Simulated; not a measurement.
Base system: CdTe in the zinc blende structure (space group F-43m, No. 216).

```xyz
2
Lattice="0.0000 3.2789 3.2789 3.2789 0.0000 3.2789 3.2789 3.2789 0.0000" Properties=species:S:1:pos:R:3 pbc="T T T"
Cd     0.0000     0.0000     0.0000
Te     1.6394     1.6394     1.6394
```

The values are results of r2SCAN, PAW, 500 eV (spin-orbit coupling left out), not measurements.

Base values:

* **Valley order**: Γ 1.17 eV; L along ⟨111⟩ 2.20 eV
* **Hole mass**: 0.092, 0.55, 0.55 mₑ (at Γ)

Perturbation: the cell is scaled by 0.9700 in all directions, atoms relaxed at fixed cell.

**Question.** What does the calculation give for the energy relative to the base, valley order, mean gap deformation potential ΔEg/Δln V and hole mass after the change?

**Answer.** The energy rises by 40 meV/atom; the valley order (the lowest conduction-band minima on the path, energy above the VBM, named in the base's zone) changes from Γ 1.17 eV; L along ⟨111⟩ 2.20 eV to Γ 1.46 eV; L along ⟨111⟩ 2.31 eV; X along ⟨100⟩ 2.77 eV; the mean gap deformation potential ΔEg/Δln V is -3.3 eV; the hole mass (degenerate bands, along [100]) goes from 0.092, 0.55, 0.55 mₑ (at Γ) to 0.10, 0.47, 0.47 mₑ (at Γ).

With Te present, leaving out spin-orbit coupling can change the band edges. The cells carry an imposed strain or load. Masses are band curvatures over ±0.01 Å⁻¹ around the edge. Whether these cells are dynamically stable was not tested.
